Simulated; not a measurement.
Defect migration in spinel MgAl2O4: interstitial F, charge state -1. The step: a concerted move, in which F travels most; the atom moves 1.67 Å along (0.14, 0.00, -0.14) of the unit cell; the moving atom starts with neighbours Al at 1.88; Mg at 1.90, Mg at 2.07; O at 2.12, O at 2.17 Å and ends with Al at 1.88; Mg at 1.90, Mg at 2.07; O at 2.12, O at 2.17 Å. A PBE band (plane-wave PAW, the Γ point alone, 56 host sites, 22 SCF runs with any check of the saddle's order, static, no finite-size correction) gives a forward barrier of 0.17 eV. The saddle point's order was not checked, and it lies on a symmetry element of the cell, where a band can be held. The charge state is imposed; whether it is stable for some Fermi level was not computed. Sites that were not tried may lie lower. The start lies 0.41 eV above the lowest site run (PBE).

Single points at the band's start and saddle point can refine it. Rough cost of one point, in units of the band's mean SCF on the same machine:

```json
[
 {"Level": "PBE, a 2×2×2 k-point mesh shifted by half a step", "Cost of one point": "about 6"},
 {"Level": "r2SCAN at 500 eV, the Γ point alone", "Cost of one point": "about 3"}
]
```

### Question
Which of these move the barrier by more than 0.1 eV, and how far does each move it?

### Answer
Not one does. PBE, a 2×2×2 k-point mesh shifted by half a step: +0.01 eV; r2SCAN at 500 eV, the Γ point alone: -0.02 eV. Each functional is compared with PBE at the same k-points.

The program is a code for electronic structure.
